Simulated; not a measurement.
# TiTe2: Te → Ge

Start from TiTe2 in the CdI2 type structure (space group P-3m1, No. 164; a = 3.784 Å, c = 6.602 Å; layered, stacked along the Cartesian z axis).

Now apply this change: full substitution Te → Ge; the structure is relaxed again.

Computed with r2SCAN+rVV10, PAW, 500 eV (no spin-orbit coupling). Γ-centred 18×18×7 mesh, Fermi–Dirac width 0.05 eV, for the changed cell.

The density goes up by 0.33 g/cm³, from 6.15 g/cm³ to 6.48 g/cm³ and the c/a ratio goes up by 0.428, from 1.745 to 2.173. The space group is still P-3m1 (No. 164) and the shortest interatomic distance falls by 0.054 Å (2.765 Å → 2.711 Å). The band gap remains zero.

Final structure:

```xyz
3
Lattice="2.9736 0.0000 0.0000 -1.4868 2.5752 0.0000 0.0000 0.0000 6.4613" Properties=species:S:1:pos:R:3 pbc="T T T"
Ti     0.0000     0.0000     0.0000
Ge     0.0000     1.7168     2.0982
Ge     1.4868     0.8584     4.3631
```

Whether these cells are dynamically stable was not tested. As relaxed here, TiGe2 is a hypothetical phase, not in the database extracts checked. The final runs are not spin-polarised. TiGe2 changed shape or symmetry markedly on relaxing and may have left the parent's structure type.
